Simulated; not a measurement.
By PBEsol, the system below comes out a metal.

Consider the following.

```xyz
2
Lattice="2.9689 0.0000 0.0000 0.0000 2.9689 0.0000 0.0000 0.0000 2.9689" Properties=species:S:1:pos:R:3 pbc="T T T"
Cr     0.0000     0.0000     0.0000
Cr     1.4845     1.4845     1.4845
```

Space group of this cell: Im-3m, bcc (W type). The cell is taken as given; by PBEsol its mean pressure is -22.3 GPa.

Signs of the converged moments (0: under 0.4 μB), in the order of the atoms: − +.

These are PBEsol (plane waves, PAW) values and carry that method's errors.

The current runs along the normal of the first two printed vectors; no spin-orbit coupling. Scaled by the factor s: all lengths (ions clamped). The meshes follow the cell: 20×20×20 and 32×32 across at s = 0.98, 20×20×20 and 32×32 across at s = 1.00, 20×20×20 and 30×30 across at s = 1.02.

```json
[
 {"s": "0.98", "mean pressure (GPa)": "-16.8", "ballistic conductance per area (both spins) (× 10¹⁵ S/m²)": "?"},
 {"s": "1.00", "mean pressure (GPa)": "-22.3", "ballistic conductance per area (both spins) (× 10¹⁵ S/m²)": "0.41"},
 {"s": "1.02", "mean pressure (GPa)": "-25.1", "ballistic conductance per area (both spins) (× 10¹⁵ S/m²)": "0.32"}
]
```

Q: Take the slope of the ballistic conductance per area (both spins) against ln s from the two given rows, extrapolate to s = 0.98, and say what the run there gives.

A: Slope = (0.32 − 0.41) / ln 1.02 = -4.54 × 10¹⁵ S/m². The line gives 0.41 + (-4.54) × ln 0.98 = 0.50 × 10¹⁵ S/m². The run gives 0.51 × 10¹⁵ S/m², which agrees with the line within the rounding of the given values.
